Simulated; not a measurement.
The (100) surface of silicon, 2 pairs of surface atoms bonded, OH on every dangling bond (bottom of the slab: built like the top, H on every dangling bond, free)

These are PBE (plane waves to 420 eV, PAW) values and carry that method's errors.

Set-up: 52 atoms, 16.1 Å thick at the start with caps and adatoms; mesh 4x4x1; 0.025 eV smearing; dipole correction on; 8 atoms held, the rest relaxed; no symmetry held; no spin, no spin-orbit, no U. It is one candidate, not shown to be the stable structure of the face.

The gap of the slab on its k-mesh is 0.90 eV and the highest filled level below the top vacuum level is 4.56 eV. The energy released by relaxation is 2.34 eV. The cost comes out as around 100 core-minutes (rough).
